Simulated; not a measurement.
Response to strain in TaN

Start from TaN in the rock salt structure (space group Fm-3m, No. 225; a = 4.4165 Å; relaxed with 0.1 eV smearing). Axes: x, y, z lie along the cube axes.

Strains are applied to the cell and any free atomic positions relax; under stress the whole cell relaxes.

The values are results of plane-wave PAW DFT at the PBE level (unnamed code 420 eV), scalar-relativistic without spin-orbit coupling, earlier PAW set, not measurements.

Candidates:
(a) uniaxial strain ε_xx = −2.36 %
(b) uniaxial stress, 8 GPa tension along x
(c) uniaxial strain ε_xx = +2.20 %
(d) strain tensor (xx, yy, zz, yz, xz, xy) = (−1.38, +0.35, −0.80, −0.49, −0.30, +0.13) %

Notes on the quantities. energy relative to the base: free energy F.

Order them by energy relative to the base, lowest first.

(b) uniaxial stress, 8 GPa tension along x (+3.6 meV/atom), (d) strain tensor (xx, yy, zz, yz, xz, xy) = (−1.38, +0.35, −0.80, −0.49, −0.30, +0.13) % (+7.4 meV/atom), (c) uniaxial strain ε_xx = +2.20 % (+11 meV/atom), (a) uniaxial strain ε_xx = −2.36 % (+15 meV/atom)

Beyond what the load breaks, stability against distortions was not tested. The final runs are not spin-polarised. This is not the structure that TaN has at room temperature and ambient pressure.
